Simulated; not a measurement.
Consider interstitial H in wurtzite AlN strained by -1.5 % along x and y, z held, charge state +1. Computed with PBE, PAW (plane waves to 420 eV).

Cell of 72 host sites held at the strained lattice (strain from the relaxed PBE one, atoms relaxed); a 2×2×2 k-point mesh shifted by half a step along c; Fermi-Dirac width 0.01 eV, spin-restricted; finite-size errors left in. No zero-point or tunnelling terms. The charge state is imposed; whether it is stable for some Fermi level was not computed. Sites that were not tried may lie lower.

The step: several atoms move together, H the farthest. Atoms about the jump, Cartesian Å from the middle of the jump, before and after:

| atom | x0 | y0 | z0 | x1 | y1 | z1 |
|---|---|---|---|---|---|---|
| H1 | 0.00 | -0.89 | 0.32 | 0.00 | 0.89 | -0.32 |
| N2 | 0.00 | 0.93 | -1.48 | 0.00 | 0.89 | -1.36 |
| N3 | 0.00 | -0.89 | 1.34 | 0.00 | -0.88 | 1.07 |
| Al4 | 0.00 | -0.89 | -1.64 | 0.00 | -1.02 | -0.83 |
| Al5 | 0.00 | 0.94 | 1.77 | 0.00 | 0.89 | 1.77 |
| Al6 | -1.55 | 1.77 | -0.81 | -1.66 | 1.84 | -0.83 |
| Al7 | 1.54 | 1.77 | -0.81 | 1.65 | 1.84 | -0.83 |
| N8 | -1.53 | 1.77 | 1.09 | -1.53 | 1.77 | 1.07 |
| N9 | 1.53 | 1.77 | 1.09 | 1.52 | 1.77 | 1.07 |
| N10 | -1.58 | -1.80 | -1.48 | -1.56 | -1.79 | -1.44 |
| N11 | 1.57 | -1.80 | -1.48 | 1.55 | -1.79 | -1.44 |
| Al12 | -1.59 | -1.81 | 1.77 | -1.55 | -1.78 | 1.70 |
| Al13 | 1.58 | -1.81 | 1.77 | 1.54 | -1.78 | 1.70 |
| Al14 | 0.00 | 1.00 | -3.40 | 0.00 | 0.89 | -3.37 |
| Al15 | -3.08 | -0.89 | -0.81 | -3.10 | -0.90 | -0.81 |
| Al16 | 3.08 | -0.89 | -0.81 | 3.09 | -0.90 | -0.81 |
| N17 | -3.08 | 0.89 | -1.42 | -3.10 | 0.88 | -1.44 |
| N18 | 3.08 | 0.89 | -1.42 | 3.10 | 0.88 | -1.44 |
| N19 | -3.08 | -0.90 | 1.09 | -3.09 | -0.89 | 1.08 |
| N20 | 3.07 | -0.90 | 1.09 | 3.08 | -0.89 | 1.08 |
| Al21 | -3.09 | 0.89 | 1.69 | -3.09 | 0.88 | 1.70 |
| Al22 | 3.08 | 0.89 | 1.69 | 3.08 | 0.88 | 1.70 |
| N23 | 0.00 | 0.89 | 3.67 | 0.00 | 0.89 | 3.64 |
| N24 | -1.55 | 3.56 | -1.42 | -1.55 | 3.58 | -1.44 |
| N25 | 1.54 | 3.56 | -1.42 | 1.54 | 3.58 | -1.44 |

### Question
Where do these atoms stand at the saddle point, and how high is it?

### Answer

```csv
atom,x,y,z
H1,-0.01,0.25,-0.02
N2,0.00,0.80,-1.28
N3,0.00,-0.76,0.95
Al4,0.00,-1.11,-1.01
Al5,0.00,0.99,1.80
Al6,-1.58,1.78,-0.79
Al7,1.57,1.78,-0.79
N8,-1.55,1.81,1.11
N9,1.54,1.81,1.11
N10,-1.60,-1.84,-1.47
N11,1.59,-1.84,-1.47
Al12,-1.55,-1.73,1.66
Al13,1.54,-1.73,1.66
Al14,0.00,0.87,-3.31
Al15,-3.10,-0.90,-0.82
Al16,3.09,-0.90,-0.82
N17,-3.09,0.88,-1.42
N18,3.08,0.88,-1.42
N19,-3.09,-0.86,1.07
N20,3.08,-0.86,1.07
Al21,-3.09,0.91,1.70
Al22,3.09,0.91,1.70
N23,0.00,0.90,3.65
N24,-1.53,3.53,-1.43
N25,1.52,3.53,-1.43
```
It lies 0.77 eV above the start and 0.56 eV above the end. The saddle point's order was not checked, and it lies on a symmetry element of the cell, where a band can be held.
